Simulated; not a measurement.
SnSe (Cmcm, No. 63, 4 atoms in the cell; start mp-2168; a measured phase of this formula has another space group) was calculated with HSE06 (plane waves, PAW).

Numerical settings: plane-wave cutoff 460 eV, 6×6×6 k mesh, Fermi–Dirac smearing 0.01 eV, scalar-relativistic PAW data made under PBE.

Cell (relaxed at this level):

```
CELL_PARAMETERS angstrom
      2.13088    -5.96254     0.00000
      2.13088     5.96254     0.00000
      0.00000     0.00000     4.25735
ATOMIC_POSITIONS crystal
  Sn 0.12793 0.87207 0.25000
  Sn 0.87207 0.12793 0.75000
  Se 0.35404 0.64596 0.25000
  Se 0.64596 0.35404 0.75000
```

Predict the band gap, smallest direct gap on the k points sampled and Γ–Γ gap.


band gap: 0.59 eV (on the SCF k mesh)
smallest direct gap on the k points sampled: 0.81 eV
Γ–Γ gap: 4.69 eV

Note: the relaxation could not lower the start's symmetry, so the cell can be a saddle point above a distorted one; the cell has widely spaced layers and the level no dispersion term, so their spacing and the moduli can rest on weak binding.

Spin–orbit coupling is not included.

Computed values are for the static lattice.

A start named mp-… is a Materials Project structure, which need not be a measured phase.
